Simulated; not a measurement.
## Point defect V_Mo+W_Mo in bcc Mo

Computed with PBE, PAW (plane waves to 420 eV). Details: 54-site cell; 4×4×4 shifted k-points; start: the Mo site; Mo 2.74 Å away; no spin–orbit coupling; energies good to tenths of an eV; the relaxation kept the symmetry of the starting site; relaxed from one start, so a lower configuration may exist.

Neighbours after relaxation, in Å: of the emptied site: Mo 2.72, Mo 2.72, Mo 2.72, W 2.72, Mo 2.72, Mo 2.72, Mo 2.72, Mo 2.72 (the shell may go on); of the W atom: Mo 2.72, Mo 2.72, Mo 2.72, Mo 2.74, Mo 2.74, Mo 2.74, Mo 2.75.

Formation energies E_f are those of the neutral cell. Chemical conditions: host crystal and elements as references (Δμ(Mo) = 0.00 eV, Δμ(W) = 0.00 eV; W taken from its element, since no compound that bounds it was computed at this level; only phases computed here count, gases as isolated molecules at 0 K). Reference phases: Mo: bcc Mo, W: bcc W.

```tsv
charge	moment (μB)	point group	largest move off a lattice site (Å)	E_f, host crystal and elements as references (eV)
0	not spin-polarised	C3v	0.03	2.98
```

Point groups are those of the whole cell at tolerances of 0.03 and 0.1 Å ("near" where only the looser one holds); none is given for unsettled states.

All states together cost roughly 29 core-minutes.
